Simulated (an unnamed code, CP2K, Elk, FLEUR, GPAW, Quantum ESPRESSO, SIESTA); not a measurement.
## Code comparison for LiF (Fm-3m, 2 atoms in the cell)

Self-consistent single point, at a second geometry (lattice scaled by 0.98). First geometry:

```xyz
2
Lattice="0.0000 2.0180 2.0180 2.0180 0.0000 2.0180 2.0180 2.0180 0.0000" Properties=species:S:1:pos:R:3 pbc="T T T"
Li     0.0000     0.0000     0.0000
F      2.0180     2.0180     2.0180
```

Shared settings, as the unnamed code writes them: kpoints.mp_grid.grid = 9 9 9; scf.occupations.method = fixed. Potentials and cutoffs stand in the table.

| code | model | ΔF from the first geometry (meV/atom) | gap on the mesh (eV) | cutoff |
|---|---|---|---|---|
| FLEUR | PBE, all-electron FLAPW (FLEUR), scalar-relativistic valence | 14.0 | 9.928 | Kmax 4.5 1/bohr |
| GPAW | PBE, GPAW PAW datasets PBE (gpaw-data 1.0.1) | 18.6 | 9.576 | 950 eV |
| SIESTA | GGA PBE, numerical atomic orbitals TZP, PseudoDojo PBE standard norm-conserving potentials (rewritten from UPF to PSML) | 3.4 | 9.554 | grid 400 Ry |
| Elk | PBE, all-electron FP-LAPW, Elk's shipped species files, default APW+lo basis | 21.3 | 9.556 | rgkmax 7 |
| unnamed code | PBE, PAW files | 12.2 | 9.597 | 420 eV |
| Quantum ESPRESSO | PBE, SSSP 1.1.2 efficiency (PBE) pseudopotentials | 12.0 | 9.567 | 40 Ry |
| CP2K | PBE, GPW, DZVP-MOLOPT-SR-GTH basis, GTH-PBE potentials (GTH_POTENTIALS) | 11.7 | 9.561 | grid 550 Ry |

Gaps are read on the mesh.

The spread over the programs that give each value: ΔF from the first geometry within 17.9 meV/atom; gap on the mesh within 0.374 eV. All rows use PBE, so these spreads come from bases, potentials, cutoffs and grids, not from the functional. The spread in ΔF is as large as ΔF itself: even among the plane-wave programs, GPAW gives 18.6 meV/atom where the unnamed code and Quantum ESPRESSO give about 12. So small an energy difference needs a convergence test in each program before it is trusted.

SIESTA and CP2K use small atom-centred bases, whose incompleteness enters pressures, forces and empty levels differently from a plane-wave cutoff. FLEUR and Elk treat all electrons, but the usual bases taken here (sphere radii, linearisation, local orbitals, empty states) were not tested for convergence, so the values are no reference for the others. In the pressure, SIESTA (by 2.28) and CP2K (by 1.63) lie more than 1 GPa from the median of the plane-wave programs. In the gap, FLEUR (by 0.352) lies more than 0.12 eV from the median of the plane-wave programs.

The starting cell comes from a database of computed structures (which also holds hypothetical and non-ambient phases and stackings), without a prior relaxation at this level. Its lattice was rescaled by a random factor within 2.5 % of one. For this run, on top of that: lattice scaled by 0.98.

Left out of this page: ABINIT (with a known weakness of the program).

Keys are those of the unnamed code.
